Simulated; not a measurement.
MgSe under load (space group Fm-3m), r2SCAN with spin-orbit coupling, rigid bands run with an electronic-structure code. Condition of this run: hydrostatic pressure 2 GPa (the target of the relaxation). Band gap 2.39 eV, N_c = 1.42e19 cm⁻³ and N_v = 4.75e19 cm⁻³ at 300 K, conductivity masses of 0.309 mₑ (electrons) and 0.938 mₑ (holes). Take k_BT = 0.02585 eV.

What thermal injection velocity √(2k_BT/πm) limits a ballistic channel?

9.68e6 cm/s for electrons and 5.56e6 cm/s for holes, a ratio of √(m_h/m_e) = 1.74, for dilute carriers.

A film of it is 2 nm thick. Estimate the confinement energies in an infinite well.

ħ²π²/(2m t²) = 0.376 eV·nm²/(m/mₑ × t²) gives 304 meV for electrons and 100 meV for holes, so the gap would widen to about 2.79 eV. Finite barriers and nonparabolic bands lower this, and with several valleys or bands the heaviest mass along the normal sets the lowest level, not this average.

Find the intrinsic carrier density and the intrinsic Fermi level.

n_i = √(N_c N_v) exp(−E_g/2k_BT) = 2.60e19 × exp(−46.22) = 2.2e-1 cm⁻³. The level lies (k_BT/2) ln(N_v/N_c) = 16 meV from mid-gap (positive towards the conduction band). Each 0.1 eV added to the gap lowers n_i by a factor of 6.9.

Rigid bands with the computed gap; masses take one relaxation time for all states.
